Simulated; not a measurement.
A run: Mg2Sn with a change (biaxial strain +3.00 %, plane normal [001], relaxed out of plane); Kohn–Sham DFT with the LDA functional, run with PAW and 420 eV plane waves, without spin-orbit coupling.

Input:

Input:
```yaml
crystal:
  lattice:
    - [4.8534070443, 0, 0]
    - [0, 4.8534070443, 0]
    - [2.4267035221, -2.4267035221, 3.2819406577]
  atoms:
    - { symbol: Mg, position: [0.75, 0.75, 0.5] }
    - { symbol: Mg, position: [0.25, 0.25, 0.5] }
    - { symbol: Sn, position: [0, 0, 0] }
basis: { ecutwfc: 420, ecutrho_ratio: 4, xc_grid: 2, fft_grid_basis: typed }
kpoints: { mp_grid: { grid: [15, 15, 15] } }
hamiltonian:
  xc: lda
  dispersion: none
  pseudopotentials: { kind: paw }
scf: { occupations: { method: fermi_dirac, width: 0.1 } }
relax: { f_tol: 0.005, max_steps: 50, cell: { stress_tol: 0.01, fix: [a, b, gamma] } }
output: { forces: true, stress: true }
checkpoint: { write: state.ck, write_every: 1000 }
```

Output (explanatory and most iteration lines left out):

```
Relaxation: its limit of steps is 50 (relax.max_steps)
Pseudopotential: Mg, paw, valence charge 10
Pseudopotential: Sn, paw, valence charge 14
Crystal: 3 atoms, lattice volume = 77.308 Å³
Basis set: ecut = 420 eV, 1487 PW (Γ), exchange–correlation on 72×72×64 points (8 copies of the dense FFT grid, shifted against one another)
Bands: 21, of which v1, the nominal top of the filled ones, is band 17 counted from 1 (16 counted from 0)
Symmetry: 16 space group operations
Space group: I4/mmm (ITA 139), of the structure as read, at distance tolerance 4.3e-5 Å
k-points: 288 of 3375
Functional: x = slater, c = lda
SCF iter   1: F=—  HF=-9683.434469 eV  |F-HF|=—  |Δ(HF+E_count)|=         —  Δρ=7.48e-3  dr2=2.39e-2  ethr=1.77e-3  ⟨swp⟩=6.0  Hψ=30374  notcnv=0
SCF iter   2: F=—  HF=-9683.425183 eV  |F-HF|=—  |Δ(HF+E_count)|=   9.29e-3  Δρ=3.72e-3  dr2=8.96e-3  ethr=7.02e-5  ⟨swp⟩=2.2  Hψ=13183  notcnv=0
SCF 1 converged in 7 iterations: F = -9683.423323 eV  dr2 = 9.20e-8
relax step   1: F+E_penalty+E_count = -9683.42332322 eV  Δ(F+E_penalty+E_count) = +0.000e0 eV  max|allowed force component| = 4.973e-17 eV/Å  Δτ_max = 0.0000 Å  P = -1.830 GPa  Ω = 77.308 Å³  fix = [a, b, gamma]  reactions: a -2.487, b -2.487 GPa  (7 SCF iters, dr2 threshold 1.00e-7 eV, accepted)
[... steps on the carried basis left out ...]
relax step   3: F+E_penalty+E_count = -9683.42425115 eV  Δ(F+E_penalty+E_count) = -1.653e-5 eV  max|allowed force component| = 1.162e-16 eV/Å  Δτ_max = 0.0000 Å  P = -1.538 GPa  Ω = 76.749 Å³  energy of the carried Pulay correction = +2.700e-5 eV  fix = [a, b, gamma]  reactions: a -2.308, b -2.308 GPa  (5 SCF iters, dr2 threshold 9.91e-9 eV, accepted)
Crystal: 3 atoms, lattice volume = 76.749 Å³
SCF iter   1: F=—  HF=-9683.424224 eV  |F-HF|=—  |Δ(HF+E_count)|=         —  Δρ=4.24e-6  dr2=3.01e-9  ethr=9.42e-8  ⟨swp⟩=3.3  Hψ=46061  notcnv=0
SCF iter   2: F=—  HF=-9683.424225 eV  |F-HF|=—  |Δ(HF+E_count)|=   3.45e-7  Δρ=1.99e-6  dr2=9.35e-10  ethr=8.87e-12  ⟨swp⟩=3.2  Hψ=13727  notcnv=0
SCF 4 converged in 6 iterations: F = -9683.424225 eV  dr2 = 3.56e-13
SCF converged after 6 iterations
Free energy (F): -9683.424225 eV
Internal energy: -9683.412524 eV  (E = F + TS)
E sigma→0 (E₀):  -9683.418374 eV
Entropy (-TS):   -0.011701 eV (-3.900 meV/atom)
Fermi energy:    6.788303 eV
--- Forces (eV/Å), atoms counted from 1 ---
  atom   1  Mg    -0.00000000    -0.00000000     0.00000000
  atom   2  Mg     0.00000000     0.00000000    -0.00000000
  atom   3  Sn    -0.00000000     0.00000000     0.00000000
--- Stress (GPa, compression-positive) ---
       -2.307836      -0.000000      -0.000000
       -0.000000      -2.307836       0.000000
       -0.000000       0.000000       0.000789
  P = ⅓ Tr σ = -1.5383 GPa (-15.383 kbar)
--- Relaxed structure (3 steps of the walk, 3 accepted, 1 SCFs on fresh bases) ---
  cell:  # Å, volume = 76.7488 Å³
    - [4.8534070443, 1.4080853774472987e-22, 3.6970484811525984e-11]
    - [1.4080856540349935e-22, 4.8534070443, -3.697048844251061e-11]
    - [2.4267035221251807, -2.4267035221251807, 3.258202389481017]
  atoms:
    - { symbol: Mg, position: [0.7500000000000002, 0.75, 0.5] }
    - { symbol: Mg, position: [0.25000000000000006, 0.25, 0.5] }
    - { symbol: Sn, position: [2.0282547339530324e-35, -2.0378867836276412e-35, -5.379243461359041e-35] }
```

Whether these cells are dynamically stable was not tested. The cell was made from Mg₂Sn (space group Fm-3m, No. 225) by this change: biaxial strain +3.00 %, plane normal [001], relaxed out of plane.
